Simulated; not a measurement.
Hexagonal diamond (lonsdaleite, C) under load (space group P6_3/mmc), the program with PBE, rigid bands. Condition of this run: hydrostatic pressure of 44 GPa (compression positive) (the target of the relaxation). Band gap 2.93 eV, N_c = 1.16e19 cm⁻³ and N_v = 1.93e19 cm⁻³ at 300 K, conductivity masses along z (a = (2.43, 0.00, 0.00) Å; b = (-1.21, 2.10, 0.00) Å; c = (0.00, 0.00, 4.05) Å) of 0.267 mₑ (electrons) and 0.660 mₑ (holes). Take k_BT = 0.02585 eV.

### Question
What built-in voltage has an abrupt junction with N_A = 1e17 and N_D = 1e17 cm⁻³, all dopants ionised?

### Answer
V_bi = E_g/e − (k_BT/e) ln(N_c N_v/(N_A N_D)) = 2.93 − 0.02585 × 10.02 = 2.67 V, for the computed gap.

### Question
What thermal injection velocity √(2k_BT/πm) limits a ballistic channel along the direction named?

### Answer
1.04e7 cm/s for electrons and 6.62e6 cm/s for holes, a ratio of √(m_h/m_e) = 1.57, for dilute carriers.

### Question
Find the intrinsic carrier density and the intrinsic Fermi level.

### Answer
n_i = √(N_c N_v) exp(−E_g/2k_BT) = 1.50e19 × exp(−56.67) = 3.7e-6 cm⁻³. The level lies (k_BT/2) ln(N_v/N_c) = 7 meV from mid-gap (positive towards the conduction band). Each 0.1 eV added to the gap lowers n_i by a factor of 6.9.

Rigid bands with the computed gap; masses take one relaxation time for all states. Spin-orbit coupling is left out. Geometry: cell and atoms relaxed with PBEsol.
